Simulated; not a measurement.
## Sb: response to strain

The parent structure is Sb (space group R-3m, No. 166; a = 4.266 Å, c = 10.698 Å (hexagonal axes); relaxed with 0.1 eV smearing). Axes: x lies along a and z along c of the hexagonal cell.

Strains are applied to the cell and any free atomic positions relax; under biaxial strain the out-of-plane vector relaxes too.

All numbers come from PBEsol-D3(BJ) (PAW; 420 eV plane waves; scalar-relativistic without spin-orbit coupling).

Notes on the quantities. energy relative to the base: free energy F.

| change | shortest interatomic distance | energy relative to the base |
|---|---|---|
| base | 2.916 Å | 0 meV/atom |
| biaxial strain +1.04 %, plane normal [001], relaxed out of plane | 2.926 Å | +1.7 meV/atom |
| uniaxial strain ε_yy = +2.14 % | 2.921 Å | … |
| tensor shear ε_xz = +2.05 % | … | +7.7 meV/atom |
| tensor shear ε_xy = +0.23 % | 2.911 Å | +0.1 meV/atom |

### Question
Complete the table.

### Answer

- uniaxial strain ε_yy = +2.14 %, energy relative to the base: +4.0 meV/atom
- tensor shear ε_xz = +2.05 %, shortest interatomic distance: 2.905 Å

Stability against distortions was not tested.
